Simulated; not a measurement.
The band gap in a series of structures.

Cell A: Li3HS (anti-perovskite, Pm-3m), 5 atoms in the cell; this is a structure built by hand that this text hasn't matched to a measured one, k-point mesh 8×8×8 on the run's own vectors.
```xyz
5
Lattice="3.6903 0.0000 0.0000 0.0000 3.6903 0.0000 0.0000 0.0000 3.6903" Properties=species:S:1:pos:R:3 pbc="T T T"
S      1.8451     1.8451     1.8451
H      0.0000     0.0000     0.0000
Li     1.8451     0.0000     0.0000
Li     0.0000     1.8451     0.0000
Li     0.0000     0.0000     1.8451
```

Cell B: Li3HSe (anti-perovskite, Pm-3m), 5 atoms in the cell; this is a structure built by hand that this text hasn't matched to a measured one, k-point mesh 8×8×8 on the run's own vectors.
```
CELL_PARAMETERS angstrom
      3.82883     0.00000     0.00000
      0.00000     3.82883     0.00000
      0.00000     0.00000     3.82883
ATOMIC_POSITIONS crystal
  Se 0.50000 0.50000 0.50000
  H  0.00000 0.00000 0.00000
  Li 0.50000 0.00000 0.00000
  Li 0.00000 0.50000 0.00000
  Li 0.00000 0.00000 0.50000
```

Cell C: Li3TeH (anti-perovskite, Pm-3m), 5 atoms in the cell; this is a structure built by hand that this text hasn't matched to a measured one, k-point mesh 8×8×8 on the run's own vectors.
```
Li3HTe
1.0
    4.07454     0.00000     0.00000
    0.00000     4.07454     0.00000
    0.00000     0.00000     4.07454
Te H Li
1 1 3
Direct
  0.50000   0.50000   0.50000
  0.00000   0.00000   0.00000
  0.50000   0.00000   0.00000
  0.00000   0.50000   0.00000
  0.00000   0.00000   0.50000
```

Plane-wave PAW calculations with the program, its default PAW set, cutoff 420 eV, 500 eV for r2SCAN. The structures are at rest with PBE+D3(BJ); other levels are single points on them. HSE06 runs on coarser k-point meshes, its gaps mended by the PBE difference between the two meshes. Neutral cells; Fermi-Dirac smearing of at most 0.05 eV in the solids, energies taken to zero width. The lattices are those relaxed with PBE+D3(BJ), so at other levels the solids can be strained, which adds to the spread. Cells are local rest points, mostly with their start's symmetry. Spin-orbit coupling is left out. A dispersion term ran beside these levels; it doesn't touch the electrons. Gaps are highest filled to lowest empty Kohn-Sham level on the run's k-point mesh, states of defects and surfaces included; edges off the mesh make the true gap smaller, and under 0.08 eV counts as none.

### Question
Give the band gap (eV) at the level PBE, cell by cell.

### Answer
```
cell              PBE
----  ---------------
A     4.57 (indirect)
B     3.80 (indirect)
C     2.92 (indirect)
```

With PBE the value is lowest for C and highest for A.

### Question
How do the other levels compare?

### Answer
| system | r2SCAN | HSE06 |
|---|---|---|
| A | 5.36 (indirect) | 5.68 |
| B | 4.59 (indirect) | 4.81 |
| C | 3.42 (indirect) | 3.66 |

With r2SCAN the value is lowest for C and highest for A. With HSE06 the value is lowest for C and highest for A.
